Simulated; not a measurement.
Take ZnS in the wurtzite structure (space group P6_3mc, No. 186; a = 3.845 Å, c = 6.305 Å) as the base. Axes: x lies along a and z along c of the hexagonal cell.

Method: Kohn–Sham DFT with the PBE functional, run with PAW and 420 eV plane waves, no SOC.

For the base:

The electron mass is 0.16 mₑ along c, 0.18 mₑ across (at Γ) and the valence-band top at Γ is 0.00, 0.00, -0.07 eV. The band gap is 2.08 eV and the shortest interatomic distance is 2.357 Å.

Modification: uniaxial strain ε_xx = +1.80 %, all other strain components held at zero, atoms relaxed at fixed cell.

Q: Estimate the effect on the electron mass, valence-band top at Γ, band gap, hole mass and shortest interatomic distance.

A: The electron mass changes from 0.16 mₑ along c, 0.18 mₑ across (at Γ) to 0.16 mₑ along z, 0.17 mₑ across (at Γ); the valence-band top at Γ (three highest levels, from the VBM) becomes 0.00, -0.07, -0.07 eV (base: 0.00, 0.00, -0.07 eV); the band gap decreases by 0.09 eV, from 2.08 eV to 1.99 eV; the hole mass is 1.6 mₑ along x, 0.17 mₑ along y, 1.7 mₑ along z (at Γ); the shortest interatomic distance increases by 0.010 Å to 2.367 Å.

Effective masses come from finite differences of ±0.01 Å⁻¹. Stability against distortions was not tested.
